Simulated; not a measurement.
Abridged output:

```
Relaxation: its limit of steps is 50 (relax.max_steps)
Pseudopotential: Zn, paw, valence charge 12
Pseudopotential: Se, paw, valence charge 16
Crystal: 2 atoms, lattice volume = 48.049 Å³
Basis set: ecut = 420 eV, 941 PW (Γ), exchange–correlation on 60×60×60 points (8 copies of the dense FFT grid, shifted against one another)
Bands: 18, of which v1, the nominal top of the filled ones, is band 14 counted from 1 (13 counted from 0)
Symmetry: 8 space group operations
k-points: 102 of 1000 (time reversal used)
Functional: x = pbe(κ = 0.804, μ = 0.2195149727645171), c = pbe(β = 0.06672455060314922)
SCF iter   1: F=—  HF=-8789.532622 eV  |F-HF|=—  |Δ(HF+E_count)|=         —  Δρ=8.34e-4  dr2=5.80e-4  ethr=1.77e-3  ⟨swp⟩=5.9  Hψ=9199  notcnv=0
SCF iter   2: F=—  HF=-8789.532338 eV  |F-HF|=—  |Δ(HF+E_count)|=   2.84e-4  Δρ=4.54e-4  dr2=5.22e-5  ethr=2.07e-6  ⟨swp⟩=2.1  Hψ=3234  notcnv=0
SCF 1 converged in 7 iterations: F = -8789.532369 eV  dr2 = 4.55e-11
relax step   1: F+E_penalty+E_count = -8789.53236914 eV  Δ(F+E_penalty+E_count) = +0.000e0 eV  max|allowed force component| = 6.939e-17 eV/Å  Δτ_max = 0.0000 Å  (7 SCF iters, accepted)
SCF converged after 7 iterations
Free energy (F): -8789.532369 eV
Internal energy: -8789.532369 eV  (E = F + TS)
E sigma→0 (E₀):  -8789.532369 eV
Entropy (-TS):   -0.000000 eV (-0.000 meV/atom)
Fermi energy:    6.646038 eV
--- Forces (eV/Å), atoms counted from 1 ---
  atom   1  Zn     0.00000000    -0.00000000     0.00000000
  atom   2  Se    -0.00000000     0.00000000    -0.00000000
--- Stress (GPa, compression-positive) ---
       -0.844347       0.000000      -0.000000
        0.000000      -0.844347       0.000000
        0.000000       0.000000      -1.559552
  P = ⅓ Tr σ = -1.0827 GPa (-10.827 kbar)
--- Relaxed structure (1 steps of the walk, 1 accepted, 0 SCFs on fresh bases) ---
  atoms:
    - { symbol: Zn, position: [0.0, 0.0, 0.0] }
    - { symbol: Se, position: [0.25, 0.25, 0.25] }
```

Question: What was computed, and what are the main results?

Answer: ZnSe, 2 atoms in the cell, with PBE, no SOC. The last SCF converged to F = -8789.532369 eV, or -4394.7662 eV per atom, at a pressure of -1.08 GPa. The total energy compares only with runs of the same code, potentials and settings.

The cells carry an imposed strain or load. No phonon test of stability was made. The cell was made from ZnSe in the zinc blende structure (space group F-43m, No. 216) by this change: uniaxial strain ε_zz = +2.00 %.

Keys are those of the program.
